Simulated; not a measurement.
**Migration barriers: Al-vacancy pair in wurtzite GaN, charge state -3**

System: Al-vacancy pair (Al on one host Ga site, one Ga site vacant) in wurtzite GaN (charge state -3). These are PBE, PAW (plane waves to 420 eV) values and carry that method's errors.

Cell of 72 host sites held at the relaxed PBE lattice; one k-point at (0.125, 0.250, 0.250); Fermi-Dirac width 0.01 eV, spin-restricted; finite-size errors left in. No zero-point or tunnelling terms. The charge state is imposed; whether it is stable for some Fermi level was not computed. Forms of the defect that were not tried may lie lower.

Barriers: single points on a 2×2×2 k-point mesh shifted by half a step along c at the bands' geometries (they differ from the bands' own by up to 0.06 eV, and are uncertain by about as much).

| Route | Start site over the lowest site run (eV) | Hop (Å) | Forward barrier (eV) | Backward barrier (eV) | Neighbours at the start | Neighbours at the saddle | Saddle order | Forward, on the band's own sampling (eV) |
|---|---|---|---|---|---|---|---|---|
| one Ga atom jumps into the vacancy from a nearby Ga site (Al-vacancy distance between ideal sites 3.21 → 3.22 Å, from a pair in neighbouring layers along c to a pair within one layer) | 0.03 | 3.08 | 1.90 | 1.93 | N at 1.87, N at 1.99, 2 N at 2.02 Å | N at 1.78, N at 1.88 Å | not checked | 1.84 |
| one Ga atom jumps into the vacancy from a nearby Ga site (Al-vacancy distance between ideal sites 3.21 Å throughout) | 0.03 | 3.08 | 2.11 | 2.11 | N at 1.87, 2 N at 1.99, N at 2.01 Å | N at 1.83, N at 2.24, N at 2.26, 2 N at 2.33 Å | not checked, on a symmetry element | 2.07 |
| one Ga atom jumps into the vacancy from a nearby Ga site (Al-vacancy distance between ideal sites 3.21 → 4.55 Å) | 0.03 | 3.11 | 2.24 | 2.20 | N at 1.87, 2 N at 1.98, N at 2.00 Å | N at 1.82, 2 N at 2.27, N at 2.32, N at 2.35 Å | not checked | 2.23 |

Paths come from CI-NEB runs. Of the routes that converged and passed our checks, the lowest saddle point lies 1.93 eV above the lowest of the sites run (one Ga atom jumps into the vacancy from a nearby Ga site (Al-vacancy distance between ideal sites 3.21 → 3.22 Å)); other sites, such as split forms, and other routes may lie lower. A band can be held on a symmetry element, so unchecked saddle points there may be too high.
